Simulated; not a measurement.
Start from InP in the zinc blende structure (space group F-43m, No. 216; a = 5.960 Å). Axes: x, y, z lie along the cube axes.

Computed with PBE, scalar-relativistic without spin-orbit coupling.

Before the change:

* **Band gap**: 0.44 eV
* **Gap character**: direct at Γ

Perturbation: the cell is stretched by 3.00 % along z with no lateral relaxation, atoms relaxed at fixed cell.

Question: How does this affect the band gap, stress and gap character?

Answer: The band gap decreases by 0.21 eV, from 0.44 eV to 0.23 eV; the stress (xx, yy, zz, yz, xz, xy; compression positive) comes out as (-1.22, -1.22, -2.51, 0.00, 0.00, 0.00) GPa; the gap character is still direct at Γ.

The cells carry an imposed strain or load. No phonon test of stability was made. A zero or small gap of InP under uniaxial strain ε_zz = +3.00 % can be the functional's error rather than a property of the material. Labels are those of the standard path for the cell's own space group.
